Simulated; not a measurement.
V2O5: pressure series

The parent structure is V₂O₅ (space group P2_1/m, No. 11; a = 6.2470 Å, b = 3.5402 Å, c = 7.7078 Å, α = 90.00°, β = 91.01°, γ = 90.00°; a cell from a computed database, its experimental status unchecked; layered, stacked along c; not the orthorhombic phase that is stable at ambient conditions).

Cell and atoms are relaxed at each pressure.

The values are results of Kohn–Sham DFT with the PBEsol functional, run with PAW and 420 eV plane waves, spin-orbit coupling left out, not measurements.

```tsv
variant	band gap	smallest direct gap	density
base	1.52 eV	1.76 eV	3.54 g/cm³
pressure 0.3 GPa	1.51 eV	1.75 eV	3.65 g/cm³
pressure 7.5 GPa	1.44 eV	1.75 eV	4.25 g/cm³
pressure 10 GPa	?	?	?
```

Task: What belongs in the blanks?

Result: 
- pressure 10 GPa, band gap: 1.43 eV
- pressure 10 GPa, smallest direct gap: 1.73 eV
- pressure 10 GPa, density: 4.36 g/cm³

Load acts through the strain it causes; cell and atoms are relaxed under it. Stability against distortions was not tested. No other phases were tried under pressure. Starting moments set on the base died away, as expected for V⁵⁺ with its empty d shell. All final runs are without spin polarisation. No dispersion term is included in the PBEsol runs, so the spacing of the layers and its response to low pressure are uncertain.
